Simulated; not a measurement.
Coverage and cell size: S on the 1x1 (0001) surface of hexagonal WC (cut with top plane W), one adsorbate a cell, in each cell the lowest of the starts that converged. Energies against ⅛ S8(g), without dispersion, zero-point or thermal terms; small cells hold the layer to their symmetry. A negative adsorption energy means that the adsorbate is more stable on the surface than in its reference.

Host crystal: hexagonal WC, a metal or without a clear band gap (PBE).

The numbers are results of PBE (plane waves to 420 eV, PAW), not measurements.

```json
[
 {"area an adsorbate, end state": "7 Å², bonded to 3 W", "atoms": "8", "E_ads (eV)": "-2.47", "height (Å)": "1.67", "Δ work function (eV)": "?", "rough cost": "about 2.2 core-minutes (a rough figure)"},
 {"area an adsorbate, end state": "15 Å², bonded to 3 W", "atoms": "15", "E_ads (eV)": "-3.09", "height (Å)": "1.70", "Δ work function (eV)": "0.25", "rough cost": "very roughly 8 core-minutes"},
 {"area an adsorbate, end state": "30 Å², bonded to 3 W", "atoms": "29", "E_ads (eV)": "?", "height (Å)": "1.72", "Δ work function (eV)": "0.13", "rough cost": "about 20 core-minutes (a rough figure)"}
]
```

Question: Some entries are withheld; supply them.

Answer: 
- 7 Å², bonded to 3 W, Δ work function (eV): 0.03
- 30 Å², bonded to 3 W, E_ads (eV): -3.51
